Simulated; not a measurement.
Rock-salt LaSe was calculated with r²SCAN+SOC (plane waves, PAW).

Settings: plane-wave cutoff 560 eV, 16×16×16 k mesh, Fermi–Dirac smearing 0.05 eV, PAW data made under PBE.

Energies at three volumes about the minimum:

```csv
V (Å³/atom),E − E_lowest (meV/atom)
27.895,2.67
28.465,0.00
29.034,2.49
```

Task: Fit a parabola by hand: where is the minimum, what lattice constant follows, and what is the bulk modulus?

Result: Slopes: (0.00 − 2.67)/(28.465 − 27.895) = -4.684 and (2.49 − 0.00)/(29.034 − 28.465) = 4.376 meV/Å³. Curvature E″ = 2 × (4.376 − (-4.684))/(29.034 − 27.895) = 15.909 meV/Å⁶. From the middle of the first interval, the slope vanishes at V0 = 28.1800 − (-4.684)/15.909 = 28.474 Å³/atom. B = V0 E″ = 28.474 × 15.909 meV/Å³ × 0.1602 GPa per meV/Å³ = 72.6 GPa. With 8 atoms in the cube, a = (8 × 28.474)^(1/3) = 6.107 Å. The full Birch–Murnaghan fit to all volumes gives V0 = 28.465 Å³/atom and B0 = 72.5 GPa.
